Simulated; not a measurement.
SiF₄ (I-43m, No. 217, 5 atoms in the cell) was calculated with PBE-D4 (PAW).

Numerical settings: plane-wave cutoff 520 eV, 10×10×10 k mesh, Fermi–Dirac smearing 0.01 eV, scalar-relativistic PAW data made under PBE.

The cell is scaled about its equilibrium volume:

```csv
V (Å³/atom),P (GPa),direct gap at Γ (eV),smallest gap on the k mesh (eV)
15.616,0.35,8.440,7.795
15.941,0.19,8.402,7.797
16.266,0.01,8.364,7.795
16.592,-0.10,8.332,7.797
16.917,-0.25,8.299,7.796
```

The fundamental gap (7.80 eV at the equilibrium volume, with added k points) lies elsewhere than Γ–Γ.

Note: the relaxation could not lower the start's symmetry, so the cell can be a saddle point above a distorted one.

The program is a code for electronic structure.
